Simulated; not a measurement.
# A computed series for Pt: response to strain

Take Pt in the fcc (Cu type) structure (space group Fm-3m, No. 225; relaxed with 0.1 eV smearing) as the base.

```yaml
crystal:
  lattice:
    - [0.00000, 1.98594, 1.98594]
    - [1.98594, 0.00000, 1.98594]
    - [1.98594, 1.98594, 0.00000]
  atoms:
    - { symbol: Pt, position: [0.00000, 0.00000, 0.00000] }
```

Cartesian axes are those of the cell as printed.

Strains are applied to the cell and any free atomic positions relax; under biaxial strain the out-of-plane vector relaxes too.

Method: PBE, no spin-orbit coupling, earlier PAW set.

Notes on the quantities. in-plane stress: mean in-plane stress (compression positive); energy relative to the base: free energy F.

| change | in-plane stress | volume per atom | energy relative to the base | space group |
|---|---|---|---|---|
| base | – | 15.66 Å³ | 0 meV/atom | Fm-3m (No. 225) |
| biaxial strain −4.58 %, plane normal [001], relaxed out of plane | +14.8 GPa | 15.19 Å³ | +60 meV/atom | I4/mmm (No. 139) |
| biaxial strain +0.22 %, plane normal [001], relaxed out of plane | -0.5 GPa | 15.69 Å³ | +0.1 meV/atom | I4/mmm (No. 139) |
| biaxial strain +1.78 %, plane normal [001], relaxed out of plane | -3.2 GPa | 15.81 Å³ | +5.9 meV/atom | I4/mmm (No. 139) |
| biaxial strain +2.32 %, plane normal [110], relaxed out of plane | … | … | … | Immm (No. 71) |
| uniaxial strain ε_xx = −1.23 % | – | 15.47 Å³ | +2.3 meV/atom | I4/mmm (No. 139) |

### Question
What belongs in the blanks?

### Answer

- biaxial strain +2.32 %, plane normal [110], relaxed out of plane, in-plane stress: -7.5 GPa
- biaxial strain +2.32 %, plane normal [110], relaxed out of plane, volume per atom: 16.04 Å³
- biaxial strain +2.32 %, plane normal [110], relaxed out of plane, energy relative to the base: +17 meV/atom

A biaxial case was relaxed in a doubled cell and then solved in the primitive one. Whether these cells are dynamically stable was not tested. All final runs are without spin polarisation. Pt lies near a magnetic instability that expansion can trigger; it was not tested.
